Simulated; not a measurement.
A self-consistent single point of BAs (R3m, 2 atoms in the cell) with the unnamed code.

Computed with PBE, harder PAW files (source: dft) (plane waves; the unnamed code).

The change in words: lattice scaled by 0.98; basis.ecutwfc: 420 eV → 390 eV; hamiltonian.pseudopotentials: {kind: paw} (the program's default PAW files) → {kind: paw, source: dft}. Reference geometry:
```xyz
2
Lattice="0.0000 2.3828 2.3828 2.3828 0.0000 2.3828 2.3828 2.3828 0.0000" Properties=species:S:1:pos:R:3 pbc="T T T"
B      0.0289     0.0289     0.0289
As     1.1914     1.1914     1.1914
```

Reference input (self-consistent single point, DFT, PBE, plane waves, default PAW files): basis.ecutwfc = 420 eV; kpoints.mp_grid.grid = 9 9 9; hamiltonian.xc = pbe; hamiltonian.pseudopotentials = {kind: paw} (the program's default PAW files); scf.occupations.method = fermi_dirac; scf.occupations.width = 0.02 eV. This run's input differs from it in these lines:

Unnamed-code input:
```diff
@@ -2,5 +2,5 @@
   lattice:
-    - [0.00000000, 2.38283000, 2.38283000]
-    - [2.38283000, 0.00000000, 2.38283000]
-    - [2.38283000, 2.38283000, 0.00000000]
+    - [0.00000000, 2.33517300, 2.33517300]
+    - [2.33517300, 0.00000000, 2.33517300]
+    - [2.33517300, 2.33517300, 0.00000000]
   atoms:
@@ -9,3 +9,3 @@
 basis:
-  ecutwfc: 420.0
+  ecutwfc: 390.0
 kpoints:
@@ -17,2 +17,3 @@
     kind: paw
+    source: dft
 scf:
```

Output (repeated stretches shortened):

```
SCF iter   1: F=—  HF=-5012.576098 eV  |F-HF|=—  |Δ(HF+E_count)|=         —  Δρ=8.60e-2  dr2=2.41e0  ethr=3.10e-3  ⟨swp⟩=6.0  Hψ=6300  notcnv=0
all-band conjugate gradients solve this SCF's bands
preconditioner: auto → none
SCF iter   2: F=—  HF=-5011.836092 eV  |F-HF|=—  |Δ(HF+E_count)|=   7.40e-1  Δρ=2.80e-2  dr2=1.51e-1  ethr=3.10e-3  ⟨swp⟩=2.9  Hψ=2522  notcnv=0
SCF iter   3: F=—  HF=-5011.798062 eV  |F-HF|=—  |Δ(HF+E_count)|=   3.80e-2  Δρ=1.18e-2  dr2=2.30e-2  ethr=8.39e-4  ⟨swp⟩=2.1  Hψ=1724  notcnv=0
SCF iter   4: F=—  HF=-5011.795101 eV  |F-HF|=—  |Δ(HF+E_count)|=   2.96e-3  Δρ=3.57e-3  dr2=2.47e-3  ethr=1.28e-4  ⟨swp⟩=3.0  Hψ=1905  notcnv=0
SCF iter   5: F=—  HF=-5011.794643 eV  |F-HF|=—  |Δ(HF+E_count)|=   4.58e-4  Δρ=6.20e-4  dr2=5.79e-5  ethr=1.37e-5  ⟨swp⟩=2.1  Hψ=1840  notcnv=0
SCF iter   6: F=—  HF=-5011.794668 eV  |F-HF|=—  |Δ(HF+E_count)|=   2.52e-5  Δρ=7.24e-5  dr2=8.18e-7  ethr=3.22e-7  ⟨swp⟩=2.5  Hψ=1655  notcnv=0
SCF iter   7: F=-5011.794669 eV  HF=-5011.794669 eV  |F-HF|=1.31e-8  |Δ(HF+E_count)|=   1.00e-6  Δρ=7.72e-6  dr2=7.25e-9  ethr=5.56e-10  ⟨swp⟩=6.0  Hψ=5153  notcnv=0
SCF 1 converged in 7 iterations: F = -5011.794669 eV  dr2 = 7.25e-9
Free energy (F): -5011.794669 eV
Internal energy: -5011.794669 eV  (E = F + TS)
E sigma→0 (E₀):  -5011.794669 eV
Fermi energy:    12.828884 eV
--- Forces (eV/Å), atoms counted from 1 ---
  atom   1  B     -0.58805696    -0.58805696    -0.58805696
  atom   2  As     0.58805463     0.58805463     0.58805463
--- Stress (GPa, compression-positive) ---
       14.213239       2.039799       2.039799
        2.039799      14.213239       2.039799
        2.039799       2.039799      14.213239
  P = ⅓ Tr σ = 14.2132 GPa (142.132 kbar)
  The stress holds the Pulay correction. Without it, at fixed plane waves, as pw.x and ABINIT print it: P = 3.9512 GPa
```

The run converged in 7 iterations. Against the reference run the pressure goes from 3.98 to 14.21 GPa, the largest force goes from 0.912 to 1.019 eV/Å and the gap on the mesh goes from 0.999 to 0.918 eV.

The starting cell has typed, rounded lattice constants, without a prior relaxation at this level. Its lattice was rescaled by up to half a per cent. One atom was moved a little off its site on purpose. For this run, on top of that: lattice scaled by 0.98. Forces in this geometry exceed 1 eV/Å. The unnamed code's pressure includes its estimate of the finite-basis (Pulay) stress. Without the estimate this run gives 3.95 GPa. The cutoff lies below the one recommended for these files.
